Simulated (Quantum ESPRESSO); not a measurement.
A working Quantum ESPRESSO input for MgSb2O6 (P4_2/mnm, 18 atoms in the cell) (DFT, LDA (PZ), plane waves, GBRV 1.5 ultrasoft (LDA) pseudopotentials):

```fortran
&CONTROL
  calculation = 'scf'
  outdir = './tmp/'
  pseudo_dir = './'
  tprnfor = .true.
  tstress = .true.
/
&SYSTEM
  ibrav = 0
  nat = 18
  ntyp = 3
  ecutwfc = 40
  ecutrho = 200
  occupations = 'smearing'
  smearing = 'gauss'
  degauss = 0.000734986
/
&ELECTRONS
  conv_thr = 1.0d-9
  mixing_beta = 0.7
/
ATOMIC_SPECIES
Mg    24.3050  mg_lda_v1.4.uspp.F.UPF
Sb   121.7600  sb_lda_v1.4.uspp.F.UPF
O     15.9990  o_lda_v1.2.uspp.F.UPF
ATOMIC_POSITIONS {crystal}
Mg    0.0000000000    0.0000000000    0.0000000000
Mg    0.5000000000    0.5000000000    0.5000000000
Sb    0.5000000000    0.5000000000    0.8322900000
Sb    0.5000000000    0.5000000000    0.1677100000
Sb    0.0000000000    0.0000000000    0.3322900000
Sb    0.0000000000    0.0000000000    0.6677100000
O     0.6983500000    0.6983500000    0.6718900000
O     0.3016500000    0.3016500000    0.3281100000
O     0.8016500000    0.1983500000    0.1718900000
O     0.1983500000    0.8016500000    0.8281100000
O     0.3016500000    0.3016500000    0.6718900000
O     0.6983500000    0.6983500000    0.3281100000
O     0.1983500000    0.8016500000    0.1718900000
O     0.8016500000    0.1983500000    0.8281100000
O     0.3099200000    0.3099200000    0.0000000000
O     0.6900800000    0.6900800000    0.0000000000
O     0.1900800000    0.8099200000    0.5000000000
O     0.8099200000    0.1900800000    0.5000000000
K_POINTS {automatic}
6 6 3  0 0 0
CELL_PARAMETERS {angstrom}
   4.6624100000     0.0000000000     0.0000000000
   0.0000000000     4.6624100000     0.0000000000
   0.0000000000     0.0000000000     9.2636900000
```

The run converged in 10 iterations: free energy E − TS -18727.5774 eV; top of the valence band (on the code's own zero) 8.74 eV; gap on the k-point mesh 1.37 eV; pressure -0.94 GPa; largest force (vector length) 0.229 eV/Å. Each of these slips is then made, one at a time:

(1)
```diff
-  nat = 18
+  nat = 17
```

(2)
```diff
-CELL_PARAMETERS {angstrom}
-   4.6624100000     0.0000000000     0.0000000000
-   0.0000000000     4.6624100000     0.0000000000
-   0.0000000000     0.0000000000     9.2636900000
```

(3)
```diff
-  nat = 18
+  nat = 19
+O     0.8099200000    0.1900800000    0.5000000000
```

Q: What happens in each case?

A: 
(1) An atom count that does not match the list of atoms. The run converged in 13 iterations without an error; against the sound input the pressure goes from -0.94 to 1.66 GPa, the largest force goes from 0.229 to 1.469 eV/Å and the gap on the mesh goes from 1.365 to 0.239 eV. The full log also holds: “Warning: card O     0.8099200000    0.1900800000    0.5000000000 ignored”.

(2) No cell vectors for a free lattice. The program stopped before any SCF iteration.
```
Error in routine cell_base_init (1):
ibrav=0: must read cell parameters
```

(3) One atom entered twice. The program stopped before any SCF iteration.
```
Error in routine check_atoms (1):
atoms #  18 and #  19 overlap!
```

The starting cell comes from a database of computed structures (which also holds hypothetical and non-ambient phases and stackings), without a prior relaxation at this level. Spin-orbit coupling is off.

Left out of this page: 3 runs of the series outside the window shown, repeating another row's setting, or not comparable; 1 run of the series stopped by limits of time or memory.
